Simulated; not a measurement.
The reference is CaO in the rock salt structure (space group Fm-3m, No. 225; a = 4.767 Å). Axes: x, y, z lie along the cube axes.

Perturbation: biaxial strain +1.53 %, plane normal [110], relaxed out of plane (Cartesian); in-plane vectors clamped, the third vector and the atoms free.

Levels (PAW): PBEsol (420 eV, no SOC); r2SCAN (500 eV, no SOC).

The geometry is relaxed with PBEsol.

| Item | Result |
|---|---|
| PBEsol lowest conduction level above the VBM at special points | T 3.49 eV; X 3.53 eV; Γ 4.54 eV; Y₀ 4.99 eV |
| PBEsol width of the top valence band | 1.26 eV |
| PBEsol electron mass | 1.4 mₑ along k, 0.43 mₑ across (at T) |

Task: What does r2SCAN give at this geometry for the lowest conduction level above the VBM at special points, width of the top valence band and electron mass?

Result: The lowest conduction level above the VBM at special points goes from T 3.49 eV; X 3.53 eV; Γ 4.54 eV; Y₀ 4.99 eV to T 4.13 eV; X 4.17 eV; Γ 5.39 eV; Y₀ 5.64 eV; the width of the top valence band falls by 0.02 eV (1.26 eV → 1.24 eV); the electron mass goes from 1.4 mₑ along k, 0.43 mₑ across (at T) to 1.4 mₑ along k, 0.44 mₑ across (at T).

A biaxial case was relaxed in a doubled cell and then solved in the primitive one. Single points use the geometry relaxed with PBEsol. The levels and masses belong to the bands next to the band gap. Effective masses come from finite differences of ±0.01 Å⁻¹. Along k means along the line from Γ to the band edge. No phonon test of stability was made. The base started in Cmce and relaxed to Fm-3m at this level. k-point labels follow each cell's own Brillouin zone.
